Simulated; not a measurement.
Input and output of a self-consistent single point for CoPd3 (P4mm, 4 atoms in the cell) (unnamed code).

Computed with PBEsol, default PAW files made with PBE (plane waves; the unnamed code).

```
CoPd3
1.0
    3.83882     0.00000     0.00000
    0.00000     3.83882     0.00000
    0.00000     0.00000     3.83882
Co Pd
1 3
Direct
  0.00000   0.00000   0.01303
  0.00000   0.50000   0.50000
  0.50000   0.00000   0.50000
  0.50000   0.50000   0.00000
```
Moments meant for the start (each program seeds them in its own way; μB, in the order of the atoms Co Pd Pd Pd): 3.0 1.0 1.0 1.0.

Reference input (self-consistent single point, DFT, PBEsol, plane waves, default PAW files made with PBE): basis.ecutwfc = 30.9 Ry; kpoints.mp_grid.grid = 5 5 5; hamiltonian.xc = pbesol; hamiltonian.pseudopotentials = {kind: paw} (the program's default PAW files); magnetization.spin_polarized = true; scf.occupations.method = fermi_dirac; scf.occupations.width = 0.0073 Ry. This run's input differs from it in these lines:

Unnamed-code input:
```diff
@@ -12,3 +12,3 @@
 basis:
-  ecutwfc: 30.9 Ry
+  ecutwfc: 27.9 Ry
 kpoints:
```

Output (repeated stretches shortened):

```
SCF iter   1: F=—  HF=-25816.994056 eV  |F-HF|=—  |Δ(HF+E_count)|=         —  Δρ=1.60e-1 (↑1.31e-1 ↓1.60e-1)  dr2=4.03e1  dr2_m=4.16e0  M=3.173 μB ∫|m|=3.257 μB  β_m=0.30  ethr=3.10e-3  ⟨swp⟩=6.3  Hψ=6247  notcnv=0  defer=16
Mixer restart at iter 1: flushing history
all-band conjugate gradients solve this SCF's bands
preconditioner: auto → Kerker (q_TF=auto, 2.834 Å⁻¹)
   [... lines left out ...]
SCF iter  14: F=—  HF=-25812.765259 eV  |F-HF|=—  |Δ(HF+E_count)|=   2.30e-9  Δρ=2.40e-6 (↑8.81e-7 ↓2.40e-6)  dr2=4.80e-9  dr2_m=3.25e-10  M=3.011 μB ∫|m|=3.227 μB  β_m=1.00  ethr=2.23e-10  ⟨swp⟩=1.4  Hψ=1710  notcnv=0  defer=98
SCF iter  15: F=-25812.765259 eV  HF=-25812.765259 eV  |F-HF|=2.15e-8  |Δ(HF+E_count)|=  6.77e-10  Δρ=5.90e-6 (↑8.53e-7 ↓5.90e-6)  dr2=2.41e-8  dr2_m=3.89e-9  M=3.011 μB ∫|m|=3.227 μB  ethr=6.77e-12  ⟨swp⟩=7.3  Hψ=5324  notcnv=0
SCF 1 converged in 15 iterations: F = -25812.765259 eV  dr2 = 2.41e-8
Magnetization: 3.0115 μB (37.0057 up, 33.9943 down)
Absolute magnetization: 3.2271 μB (∫|ρ↑−ρ↓|, with the PAW one-centre terms)
Spin contamination: 0.0866 ħ² per cell (⟨S²⟩ above its minimum at these occupations)
Per-site moments (μB) at R_I (Å): [(2.103261577640483, 1.1052246372515953), (0.3345779800336922, 1.1052246372515953), (0.3345779800336927, 1.1052246372515953), (0.3331164662864785, 1.1197126654922016)]
Free energy (F): -25812.765259 eV
Internal energy: -25812.563228 eV  (E = F + TS)
E sigma→0 (E₀):  -25812.664243 eV
Entropy (-TS):   -0.202031 eV (-50.508 meV/atom)
Fermi energy:    19.085644 eV
--- Forces (eV/Å), atoms counted from 1 ---
  atom   1  Co     0.00000000     0.00000000    -0.23147924
  atom   2  Pd    -0.00000000     0.00000000     0.10029993
   [... lines left out ...]
  atom   4  Pd     0.00000000     0.00000000     0.03087291
--- Stress (GPa, compression-positive) ---
       -5.329654       0.000000       0.000000
        0.000000      -5.329654       0.000000
        0.000000       0.000000      -5.294522
  P = ⅓ Tr σ = -5.3179 GPa (-53.179 kbar)
  The stress holds the Pulay correction. Without it, at fixed plane waves, as pw.x and ABINIT print it: P = -5.9275 GPa
```

The run converged in 15 iterations. Against the reference run the free energy goes up by 2.9 meV/atom, the pressure moves little (-5.33 to -5.32 GPa), the largest force moves little (0.232 to 0.231 eV/Å) and the size of the net moment stays at 0.75 μB/atom.

The starting cell comes from a database of computed structures (which also holds hypothetical and non-ambient phases and stackings), without a prior relaxation at this level. Its lattice was rescaled by up to half a per cent. One atom was moved a little off its site on purpose. The magnetic order is the one reached from the typed start; others were not searched systematically. The unnamed code's pressure includes its estimate of the finite-basis (Pulay) stress. Without the estimate this run gives -5.93 GPa. The cutoff lies below the one recommended for these files.
